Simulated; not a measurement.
# Worked sum: surface energy of the Li(100) slab, the mean of its two faces

This concerns the surface energy of the Li(100) slab, the mean of its two faces. Reaction: 28 Li (bcc) → cell A.

A: a slab of Li (bcc, Im-3m) cut along (100), 28 atoms, square cell of 6.88 Å (47.3 Å²), symmetry P4/mmm within 0.02 Å, 10.4 Å thick under 16 Å of vacuum, in-plane vectors held at the crystal's; planes from bottom to top: Li4 × 7; all atoms within 0.5 Å of the crystal's sites, so no reconstruction; spin state with PBE: run without spin.

Method: PAW, neutral cells at 0 K with nuclei at rest, on structures from PBE. The program runs with its default PAW set. Other levels take these structures. The lattices are those relaxed with PBE, so at other levels the solids can be strained, which adds to the spread. Larger cells are relaxed from a start prepared with the learned potential CHGNet till forces fall under 0.03 eV/Å, which some starts already meet. A dispersion term (D3(BJ), or D4 for r2SCAN) was computed beside these levels and is taken off wherever the name lacks it.

Total energies of the cells in eV, at zero smearing width. They compare only within one column; the weights balance every element.

```
cell             atoms  weight          PBE   PBE+D3(BJ)
---------------  -----  ------  -----------  -----------
A: Li(100) slab     28      +1  -5728.46192  -5732.31059
Li (bcc)             4      −7   -818.74704   -819.42230
```

PBE: (-5728.46192) − 7 × (-818.74704) = 2.7674 eV; dividing by 2 × 47.268 Å² and converting at 16.022 J/m² per eV/Å² gives 0.47 J/m².

PBE+D3(BJ): (-5732.31059) − 7 × (-819.42230) = 3.6455 eV; dividing by 2 × 47.268 Å² and converting at 16.022 J/m² per eV/Å² gives 0.62 J/m².
